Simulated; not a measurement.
This concerns the formation energy of Al3GaN4 (P3m1) from the elements. Reaction: Ga (Cmce) + 3 Al (fcc) + 2 N2 (gas) → Al3GaN4 (P3m1). The sign is products less reactants. The value is per atom of the solid.

Al3GaN4 (P3m1), 8 atoms in the cell; this is a structure built by hand that this text hasn't matched to a measured one, k-point mesh 12×12×4 on the run's own vectors.
```yaml
crystal:
  lattice:
    - [3.15120, 0.00000, 0.00000]
    - [-1.57560, 2.72902, 0.00000]
    - [0.00000, 0.00000, 10.16253]
  atoms:
    - { symbol: Ga, position: [0.33333, 0.66667, 0.00562] }
    - { symbol: N, position: [0.33333, 0.66667, 0.20116] }
    - { symbol: Al, position: [0.66667, 0.33333, 0.25842] }
    - { symbol: N, position: [0.66667, 0.33333, 0.44658] }
    - { symbol: Al, position: [0.33333, 0.66667, 0.50487] }
    - { symbol: N, position: [0.33333, 0.66667, 0.69292] }
    - { symbol: Al, position: [0.66667, 0.33333, 0.75095] }
    - { symbol: N, position: [0.66667, 0.33333, 0.93903] }
```

Ga (Cmce), 4 atoms in the cell, k-point mesh 16×16×14 on the run's own vectors. Conventional cell: a = 4.591 Å, b = 7.735 Å, c = 4.577 Å, α = β = γ = 90.00°.

Al (fcc, Fm-3m), 1 atom in the cell, k-point mesh 26×26×26 on the run's own vectors. Conventional cell: a = 4.042 Å, b = 4.042 Å, c = 4.042 Å, α = 90.00°, β = 90.00°, γ = 90.00°.

An isolated N2 molecule (singlet) in a box of 11 × 11 × 13 Å.

Plane-wave PAW calculations with the program, its default PAW set, cutoff 420 eV, 500 eV for r2SCAN. The structures are at rest with PBE; other levels are single points on them. HSE06 runs on coarser k-point meshes, mended by the PBE difference between the two meshes. Some cells are metallic or hold partly filled levels, where a hybrid on a coarse mesh is less sure. Neutral cells; Fermi-Dirac smearing of at most 0.10 eV in the solids, energies taken to zero width. The lattices are those relaxed with PBE, so at other levels the solids can be strained, which adds to the spread. A dispersion term (D3(BJ), or D4 for r2SCAN) was computed beside these levels and is taken off wherever the name lacks it. No zero-point or thermal terms. No structure search was made; lower ones may exist.

Question: Estimate the value that r2SCAN returns for this input.

Answer: -1.38 eV/atom, for Ga (Cmce) + 3 Al (fcc) + 2 N2 (gas) → Al3GaN4 (P3m1).

Question: What do the other levels give, and how wide is the spread?

Answer: 
```csv
Level,value (eV/atom),less r2SCAN
HSE06,-1.26,0.12
```

The levels span 0.12 eV/atom, from r2SCAN (-1.38) to HSE06 (-1.26).
